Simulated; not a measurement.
Results of PBE+SOC (plane waves, PAW) for cubic perovskite PbTiO3 (cubic high-temperature phase).

Settings: plane-wave cutoff 520 eV, 8×8×8 k mesh, Fermi–Dirac smearing 0.01 eV, PAW data made under PBE.

Pressure at four volumes; x = ln(V/12.478 Å³). One pressure is withheld.

| V (Å³/atom) | x | P (GPa) |
|---|---|---|
| 11.729 | -0.0619 | ? |
| 11.978 | -0.0409 | 7.73 |
| 12.478 | 0.0000 | 0.00 |
| 13.226 | 0.0582 | -8.83 |

**Question.** Pass a parabola P(x) through the three rows shown, estimate the bulk modulus and its pressure derivative near zero pressure, and predict the withheld pressure.

**Answer.** Slopes between the rows: (0.00 − (7.73))/(0.0000 − (-0.0409)) = -189.00 and (-8.83 − (0.00))/(0.0582 − (0.0000)) = -151.72 GPa. Their difference over the span 0.0991 is c = 37.28/0.0991 = 376.2 GPa, so P(x) = 7.73 + (-189.00)(x − (-0.0409)) + 376.2 (x − (-0.0409))(x − (0.0000)). At the middle row B = −dP/dx = −[-189.00 + 376.2 × 0.0409] = 173.6 GPa, and B′ = dB/dP = 2c/B = 4.3. At x = -0.0619 the parabola gives 12.19 GPa; the run gives 12.27 GPa. The Birch–Murnaghan fit to the energies at all volumes has B0 = 173 GPa and B′ = 4.5.

Note: the relaxation could not lower the start's symmetry, so the cell can be a saddle point above a distorted one.
